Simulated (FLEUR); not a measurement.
A self-consistent single point of Yb (Fm-3m, 1 atom in the cell) with FLEUR.

Method of the run: PBE, all-electron FLAPW (FLEUR), scalar-relativistic valence with spin-orbit coupling in second variation run with FLEUR.

```yaml
crystal:
  lattice:
    - [0.00000, 2.75160, 2.75160]
    - [2.75160, 0.00000, 2.75160]
    - [2.75160, 2.75160, 0.00000]
  atoms:
    - { symbol: Yb, position: [0.00000, 0.00000, 0.00000] }
```

Reference input (self-consistent single point, DFT, PBE, all-electron FLAPW (FLEUR), scalar-relativistic valence): Kmax = 3.8 1/bohr; GmaxXC = 15.2 1/bohr; xcFunctional = pbe; jspins = 1; l_soc = F; mode = gauss; fermiSmearingEnergy = 0.00999582 Htr; mesh (inpgen div1-3) = 14 14 14; inpgen gamma flag = true; Gmax = 15.2 1/bohr; numbands = 0; maxIterBroyd = 25. This run's input differs from it in these lines:

```diff
@@ -14,2 +14,3 @@
 &kpt div1=14 div2=14 div3=14 gamma=t /
+&soc 0.0 0.0 /
 &end /
@@ -27,5 +28,5 @@
       <magnetism jspins="1"/>
-      <soc l_soc="F" theta="0.0" phi="0.0" spav="F"/>
+      <soc l_soc="T" theta="0.0" phi="0.0" spav="F"/>
       <expertModes spex="0" secvar="F"/>
-      <geometryOptimization l_f="T" forcealpha="1.0" forcemix="BFGS" epsdisp="0.00001" epsforce="0.00001"/>
+      <geometryOptimization l_f="F" forcealpha="1.0" forcemix="BFGS" epsdisp="0.00001" epsforce="0.00001"/>
       <ldaU l_linMix="F" mixParam="0.05" spinf="1.0"/>
```

Output (repeated stretches shortened):

```
 Iteration:     1   Distance:      90.42075787 me/bohr^3
 Iteration:     2   Distance:      18.88115734 me/bohr^3
 Iteration:     3   Distance:      14.85694368 me/bohr^3
 Iteration:     4   Distance:      25.59795834 me/bohr^3
 Iteration:     5   Distance:       9.54109191 me/bohr^3
   [... 35 lines left out ...]
 Iteration:    41   Distance:       0.00001211 me/bohr^3
 Iteration:    42   Distance:       0.00001193 me/bohr^3
 Iteration:    43   Distance:       0.00001305 me/bohr^3
 Iteration:    44   Distance:       0.00000693 me/bohr^3
 Run finished successfully
 Stop message:
   all done

[file out, last iteration]
             iter=     44
[...]
          total density-effective poten   -2.4251436426E+04
          total charge density-energy d   -2.9462197325E+02
 Updated energy parameters for spin:           1
[...]
 fermi energy and band-weighting factors:
   [... 7 lines left out ...]

[...]
FERMIE:
          first approx. to ef    (T=0)  :   0.192156 htr   (energy of the highest occ. eigenvalue)
          number of occ. states  (T=0)  :       9024
          first approx. to seigv (T=0)  : -10.447097 htr
          sum of weights of occ. states :  24.000000
          sum of semicore charge        :   0.000000 e
          fermi energy=   0.19361 har   work function=  -5.26845 ev
          number of valence electrons=  48.00000
   [... lines left out ...]
     k-point=   28
     k-point=   29
     k-point=   30
     k-point=   31
     k-point=   32
     k-point=   33
     k-point=   34
     k-point=   35
     k-point=   36
     k-point=   37
     k-point=   38
     k-point=   39
     k-point=   40
     k-point=   41
     k-point=   42
     k-point=   43
     k-point=   44
     k-point=   45
     k-point=   46
     k-point=   47
     k-point=   48
     k-point=   49
     k-point=   50
```

The run converged in 44 iterations. The cell has 24 valence electrons: the 48 printed with spin-orbit coupling is twice the true count. The printed work function is only minus the Fermi energy of the bulk crystal, not a surface property. 

The starting cell comes from a database of computed structures (which also holds hypothetical and non-ambient phases and stackings), without a prior relaxation at this level. Its lattice was rescaled by a random factor within 2.5 % of one. Values depend on the basis (sphere radii, cutoffs, local orbitals), which need not be converged.

Cost on one core of a shared machine: roughly 7 min.
